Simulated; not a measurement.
Consider AgI in the rock salt structure (space group Fm-3m, No. 225; a = 6.031 Å; a model cell, its experimental status unchecked).

Level of theory: PBE-D3(BJ) (PAW; 420 eV plane waves; without spin-orbit coupling).

For the base:

The shortest interatomic distance is 3.016 Å and the density comes out as 7.11 g/cm³.

Now apply this change: the layers are restacked (one layer a cell, next layer not shifted, start P4/mmm; a/√3 is a third of the long diagonal of a hexagonal layer's cell, and shifts in brackets are in units of the in-plane vectors) and relaxed.

Starting cell:

```
AgI
1.0
    0.00000     0.00000    -3.01558
   -4.26467     0.00000     0.00000
    0.00000     4.26467     0.00000
Ag I
1 1
Direct
  0.00000   0.50000   0.50000
  0.00000   0.00000   0.00000
```

What happens to the shortest interatomic distance, gap between layers, density and layer repeat distance?

The shortest interatomic distance decreases by 0.124 Å, from 3.016 Å to 2.892 Å; the gap between layers is 4.02 Å; the density decreases by 1.31 g/cm³, from 7.11 g/cm³ to 5.80 g/cm³; the layer repeat distance amounts to 4.02 Å.

Spin-orbit coupling, missing from the scalar runs, can matter with I. Stability against distortions was not tested. The base started in Pnma and relaxed to Fm-3m at this level. All final runs are without spin polarisation. This is not the structure that AgI has at room temperature and ambient pressure.
